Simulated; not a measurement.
**CsPbF3, pressure series**

Base system: CsPbF$_{3}$ in the cubic perovskite structure (space group Pm-3m, No. 221).

```cif
data_CsF3Pb
_chemical_formula_sum 'Cs1 Pb1 F3'
_space_group_name_H-M_alt 'Pm-3m'
_space_group_IT_number 221
_space_group_name_Hall '-P 4 2 3'
_cell_length_a 4.81420
_cell_length_b 4.81420
_cell_length_c 4.81420
_cell_angle_alpha 90.000
_cell_angle_beta 90.000
_cell_angle_gamma 90.000
loop_
_atom_site_label
_atom_site_type_symbol
_atom_site_symmetry_multiplicity
_atom_site_Wyckoff_symbol
_atom_site_fract_x
_atom_site_fract_y
_atom_site_fract_z
_atom_site_occupancy
Cs1 Cs 1 b 0.50000 0.50000 0.50000 1
Pb1 Pb 1 a 0.00000 0.00000 0.00000 1
F1 F 3 d 0.00000 0.00000 0.50000 1
```

Cell and atoms are relaxed at each pressure.

Computed with PBEsol, no spin-orbit coupling.

```tsv
P (GPa)	V (Å³/atom)
-1.99	23.471
-0.99	22.849
1.79	21.512
4.19	20.646
8.99	19.348
17.99	17.715
29.99	16.291
```

A third-order Birch–Murnaghan fit to these points gives V₀ = 22.32 Å³/atom, B₀ = 45 GPa and B₀′ = 4.8. At pressure 30 GPa the volume is 73.0 % of V₀.

Between the base and pressure 4.2 GPa the gap moves from 2.62 eV to 2.23 eV, a mean slope of -91 meV/GPa.

Spin-orbit coupling, missing from the scalar runs, can matter with Pb. Load acts through the strain it causes; cell and atoms are relaxed under it. Whether these cells are dynamically stable was not tested. No other phases were tried under pressure. Many cubic perovskites are stable only at high temperature; tilts and polar distortions were not tested.
